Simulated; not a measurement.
Start of a relaxation of BaTiO3/NaTaO3 cubic perovskite (001) superlattice Ba4Na4Ta3Ti5O24 on BaTiO3, with like interfaces (BaTiO3 and NaTaO3 held in this type, which need not be the stable form; untilted and non-polar, as the cell's symmetry holds it, where a distortion can lie lower):

```yaml
crystal:
  lattice:
    - [4.01929, 0.00000, 0.00000]
    - [0.00000, 4.01929, 0.00000]
    - [0.00000, 0.00000, 31.79914]
  atoms:
    - { symbol: Ba, position: [0.00000, 0.00000, 0.06320] }
    - { symbol: O, position: [0.50000, 0.50000, 0.06320] }
    - { symbol: Ti, position: [0.50000, 0.50000, 0.12640] }
    - { symbol: O, position: [0.50000, 0.00000, 0.12640] }
    - { symbol: O, position: [0.00000, 0.50000, 0.12640] }
    - { symbol: Ba, position: [0.00000, 0.00000, 0.18959] }
    - { symbol: O, position: [0.50000, 0.50000, 0.18959] }
    - { symbol: Ti, position: [0.50000, 0.50000, 0.25279] }
    - { symbol: O, position: [0.50000, 0.00000, 0.25279] }
    - { symbol: O, position: [0.00000, 0.50000, 0.25279] }
    - { symbol: Ba, position: [0.00000, 0.00000, 0.31599] }
    - { symbol: O, position: [0.50000, 0.50000, 0.31599] }
    - { symbol: Ti, position: [0.50000, 0.50000, 0.37919] }
    - { symbol: O, position: [0.50000, 0.00000, 0.37919] }
    - { symbol: O, position: [0.00000, 0.50000, 0.37919] }
    - { symbol: Ba, position: [0.00000, 0.00000, 0.44239] }
    - { symbol: O, position: [0.50000, 0.50000, 0.44239] }
    - { symbol: Ti, position: [0.50000, 0.50000, 0.50558] }
    - { symbol: O, position: [0.50000, 0.00000, 0.50558] }
    - { symbol: O, position: [0.00000, 0.50000, 0.50558] }
    - { symbol: Na, position: [0.00000, 0.00000, 0.56798] }
    - { symbol: O, position: [0.50000, 0.50000, 0.56798] }
    - { symbol: Ta, position: [0.50000, 0.50000, 0.62959] }
    - { symbol: O, position: [0.50000, 0.00000, 0.62959] }
    - { symbol: O, position: [0.00000, 0.50000, 0.62959] }
    - { symbol: Na, position: [0.00000, 0.00000, 0.69119] }
    - { symbol: O, position: [0.50000, 0.50000, 0.69119] }
    - { symbol: Ta, position: [0.50000, 0.50000, 0.75279] }
    - { symbol: O, position: [0.50000, 0.00000, 0.75279] }
    - { symbol: O, position: [0.00000, 0.50000, 0.75279] }
    - { symbol: Na, position: [0.00000, 0.00000, 0.81439] }
    - { symbol: O, position: [0.50000, 0.50000, 0.81439] }
    - { symbol: Ta, position: [0.50000, 0.50000, 0.87600] }
    - { symbol: O, position: [0.50000, 0.00000, 0.87600] }
    - { symbol: O, position: [0.00000, 0.50000, 0.87600] }
    - { symbol: Na, position: [0.00000, 0.00000, 0.93760] }
    - { symbol: O, position: [0.50000, 0.50000, 0.93760] }
    - { symbol: Ti, position: [0.50000, 0.50000, 0.00000] }
    - { symbol: O, position: [0.50000, 0.00000, 0.00000] }
    - { symbol: O, position: [0.00000, 0.50000, 0.00000] }
```

These are PBE (plane waves to 420 eV, PAW) values and carry that method's errors. No spin–orbit coupling; the runs are not spin-polarised. Its k-point mesh 9×9×1, Fermi–Dirac width 0.05 eV.

Held fixed: cell quantities a, b, angles; free forces relaxed under 0.02 eV/Å.

**Question.** What does it relax into, and how much energy is released?

**Answer.** The energy falls by 0.214 eV, and the end has space group P4/mmm, which the start had and the run cannot lower.

```yaml
crystal:
  lattice:
    - [4.01929, 0.00000, 0.00000]
    - [0.00000, 4.01929, 0.00000]
    - [0.00000, 0.00000, 31.95688]
  atoms:
    - { symbol: Ba, position: [0.00000, 0.00000, 0.06181] }
    - { symbol: O, position: [0.50000, 0.50000, 0.06518] }
    - { symbol: Ti, position: [0.50000, 0.50000, 0.12473] }
    - { symbol: O, position: [0.50000, 0.00000, 0.12695] }
    - { symbol: O, position: [0.00000, 0.50000, 0.12695] }
    - { symbol: Ba, position: [0.00000, 0.00000, 0.18933] }
    - { symbol: O, position: [0.50000, 0.50000, 0.19063] }
    - { symbol: Ti, position: [0.50000, 0.50000, 0.25279] }
    - { symbol: O, position: [0.50000, 0.00000, 0.25279] }
    - { symbol: O, position: [0.00000, 0.50000, 0.25279] }
    - { symbol: Ba, position: [0.00000, 0.00000, 0.31625] }
    - { symbol: O, position: [0.50000, 0.50000, 0.31496] }
    - { symbol: Ti, position: [0.50000, 0.50000, 0.38085] }
    - { symbol: O, position: [0.50000, 0.00000, 0.37863] }
    - { symbol: O, position: [0.00000, 0.50000, 0.37863] }
    - { symbol: Ba, position: [0.00000, 0.00000, 0.44377] }
    - { symbol: O, position: [0.50000, 0.50000, 0.44041] }
    - { symbol: Ti, position: [0.50000, 0.50000, 0.50854] }
    - { symbol: O, position: [0.50000, 0.00000, 0.50502] }
    - { symbol: O, position: [0.00000, 0.50000, 0.50502] }
    - { symbol: Na, position: [0.00000, 0.00000, 0.56306] }
    - { symbol: O, position: [0.50000, 0.50000, 0.56687] }
    - { symbol: Ta, position: [0.50000, 0.50000, 0.62872] }
    - { symbol: O, position: [0.50000, 0.00000, 0.62908] }
    - { symbol: O, position: [0.00000, 0.50000, 0.62908] }
    - { symbol: Na, position: [0.00000, 0.00000, 0.69014] }
    - { symbol: O, position: [0.50000, 0.50000, 0.69082] }
    - { symbol: Ta, position: [0.50000, 0.50000, 0.75279] }
    - { symbol: O, position: [0.50000, 0.00000, 0.75279] }
    - { symbol: O, position: [0.00000, 0.50000, 0.75279] }
    - { symbol: Na, position: [0.00000, 0.00000, 0.81545] }
    - { symbol: O, position: [0.50000, 0.50000, 0.81476] }
    - { symbol: Ta, position: [0.50000, 0.50000, 0.87686] }
    - { symbol: O, position: [0.50000, 0.00000, 0.87650] }
    - { symbol: O, position: [0.00000, 0.50000, 0.87650] }
    - { symbol: Na, position: [0.00000, 0.00000, 0.94252] }
    - { symbol: O, position: [0.50000, 0.50000, 0.93872] }
    - { symbol: Ti, position: [0.50000, 0.50000, 0.99704] }
    - { symbol: O, position: [0.50000, 0.00000, 0.00057] }
    - { symbol: O, position: [0.00000, 0.50000, 0.00057] }
```
